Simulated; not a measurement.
Given:

```
CELL_PARAMETERS angstrom
      3.78196     0.00000     0.00000
      0.00000     3.78196     0.00000
      0.00000     0.00000     5.98183
ATOMIC_POSITIONS crystal
  Bi 0.00000 0.50000 0.71831
  Bi 0.50000 0.00000 0.28169
  O  0.50000 0.50000 0.50000
  O  0.00000 0.00000 0.50000
  F  0.50000 0.50000 0.00000
  F  0.00000 0.00000 0.00000
```

A single point on BiOF with a change (biaxial strain −4.74 %, plane normal [001], relaxed out of plane), its geometry relaxed with PBEsol.

Calculations: Kohn–Sham DFT with the PBEsol functional, run with PAW and 420 eV plane waves, with spin-orbit coupling. k-mesh 8×8×6 (Γ-centred); smearing 0.05 eV (Fermi–Dirac).

Problem. Predict the smallest direct gap, band gap, electron mass and gap character.

Solution. 
- Smallest direct gap: 2.73 eV
- Band gap: 2.43 eV
- Electron mass: 1.6 mₑ along k, 0.49 mₑ across (at Z)
- Gap character: indirect, k = (0, 1/4, 0) in the run's primitive reciprocal basis → Z

Single points use the geometry relaxed with PBEsol. Effective masses come from finite differences of ±0.01 Å⁻¹. Along k means along the line from Γ to the band edge. Stability against distortions was not tested. The cell was made from BiOF (space group P4/nmm, No. 129) by this change: biaxial strain −4.74 %, plane normal [001], relaxed out of plane.
